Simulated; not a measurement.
# ZnO: response to strain

Consider ZnO in the wurtzite structure (space group P6_3mc, No. 186; a = 3.235 Å, c = 5.211 Å). Axes: x lies along a and z along c of the hexagonal cell.

Strains are applied to the cell and any free atomic positions relax; under stress the whole cell relaxes.

Levels (PAW): r2SCAN (500 eV, no spin-orbit coupling); HSE06 (420 eV, no spin-orbit coupling).

Band gaps by level, all at the geometries relaxed with r2SCAN:

```tsv
case	r2SCAN	HSE06
base	1.24 eV	2.53 eV
isotropic strain +5.34 %	0.99 eV	2.16 eV
uniaxial strain ε_xx = −3.46 %	1.23 eV	2.54 eV
uniaxial strain ε_yy = +0.73 %	1.22 eV	2.51 eV
uniaxial stress, 1 GPa tension along x	1.23 eV	2.52 eV
strain tensor (xx, yy, zz, yz, xz, xy) = (−1.30, +0.73, −0.01, −0.10, −0.21, +0.63) %	1.22 eV	2.51 eV
```

Single points use the geometry relaxed with r2SCAN. Beyond what the load breaks, stability against distortions was not tested.
